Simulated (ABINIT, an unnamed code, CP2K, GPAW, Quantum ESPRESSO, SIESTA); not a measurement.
# MgF2 (P4_2/mnm, 6 atoms in the cell) computed with different codes at matched settings

Self-consistent single point.

```yaml
crystal:
  lattice:
    - [4.73273, 0.00000, 0.00000]
    - [0.00000, 4.73273, 0.00000]
    - [0.00000, 0.00000, 3.12442]
  atoms:
    - { symbol: Mg, position: [0.00000, 0.00000, 0.00000] }
    - { symbol: Mg, position: [0.50000, 0.50000, 0.50000] }
    - { symbol: F, position: [0.30300, 0.30300, 0.00000] }
    - { symbol: F, position: [0.80300, 0.19700, 0.50000] }
    - { symbol: F, position: [0.19700, 0.80300, 0.50000] }
    - { symbol: F, position: [0.69700, 0.69700, 0.00000] }
```

Shared settings, as the unnamed code writes them: kpoints.mp_grid.grid = 4 4 6; scf.occupations.method = fermi_dirac; scf.occupations.width = 0.02 eV. Potentials and cutoffs stand in the table.

```json
[
 {"code": "ABINIT", "model": "LDA (PW92), norm-conserving pseudopotentials (PseudoDojo nc-sr-04 LDA standard)", "pressure (GPa)": "-10.17", "largest force (eV/Å)": "0.153", "gap on the mesh (eV)": "6.330", "cutoff": "42 Ha"},
 {"code": "SIESTA", "model": "LDA PW92, numerical atomic orbitals DZP, PseudoDojo LDA standard norm-conserving potentials (rewritten from UPF to PSML)", "pressure (GPa)": "-14.48", "largest force (eV/Å)": "0.214", "gap on the mesh (eV)": "6.019", "cutoff": "grid 300 Ry"},
 {"code": "Quantum ESPRESSO", "model": "LDA (PZ), GBRV 1.5 ultrasoft (LDA) pseudopotentials", "pressure (GPa)": "-10.43", "largest force (eV/Å)": "0.145", "gap on the mesh (eV)": "6.296", "cutoff": "40 Ry"},
 {"code": "unnamed code", "model": "LDA (PW92), default PAW files made with PBE", "pressure (GPa)": "-11.05", "largest force (eV/Å)": "0.149", "gap on the mesh (eV)": "6.321", "cutoff": "default"},
 {"code": "GPAW", "model": "LDA (Perdew-Wang 92), GPAW PAW datasets LDA (gpaw-data 1.0.1)", "pressure (GPa)": "–", "largest force (eV/Å)": "0.148", "gap on the mesh (eV)": "6.305", "cutoff": "950 eV"},
 {"code": "CP2K", "model": "LDA (Pade form), GPW, DZVP-MOLOPT-SR-GTH basis, GTH-PADE potentials (GTH_POTENTIALS)", "pressure (GPa)": "-7.57", "largest force (eV/Å)": "0.123", "gap on the mesh (eV)": "6.159", "cutoff": "grid 1000 Ry"}
]
```

A dash marks a value that a program does not give, or that is left out as unsure.

Gaps are read on the mesh.

The spread over the programs that give each value: pressure within 6.91 GPa; largest force within 0.091 eV/Å; gap on the mesh within 0.311 eV.

SIESTA and CP2K use small atom-centred bases, whose incompleteness enters pressures, forces and empty levels differently from a plane-wave cutoff. The unnamed code's pressure is given at a fixed set of plane waves, as the other plane-wave codes print theirs; with its correction for the finite basis it is -10.13 GPa (the shift of 0.92 GPa shows how far the cutoff is from converged). The pressure of GPAW is left out: its cutoff lies under the one at which its stress was checked. The same LDA comes in different parametrisations, which differ slightly. In the pressure, SIESTA (by 4.05) and CP2K (by 2.86) lie more than 1 GPa from the median of the plane-wave programs. In the gap, SIESTA (by 0.294) and CP2K (by 0.154) lie more than 0.12 eV from the median of the plane-wave programs.

The starting cell has typed, rounded lattice constants, without a prior relaxation at this level. Its lattice was rescaled by a random factor within 2.5 % of one.

Keys are those of the unnamed code.
